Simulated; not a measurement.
Take YN in the rock salt structure (space group Fm-3m, No. 225; a = 4.8562 Å) as the base.

Calculations: PBEsol (PAW, scalar-relativistic without spin-orbit coupling).

For the base:

Band gap: 0.08 eV
Pressure: 0.0 GPa

One thing is altered: every lattice vector is shortened by 0.50 %, atoms relaxed at fixed cell.

Problem. Estimate the effect on the energy relative to the base.

Solution. The energy goes up by 1.7 meV/atom.

Problem. Estimate the effect on the band gap.

Solution. The band gap narrows from 0.08 eV to 0.05 eV.

Problem. What happens to the pressure?

Solution. The pressure goes from zero to 2.7 GPa.

The cells carry an imposed strain or load. No phonon test of stability was made. The final runs are not spin-polarised. Both gaps are close to the width of the smearing (0.05 eV). The zero or small gap of YN can change with the level of theory.
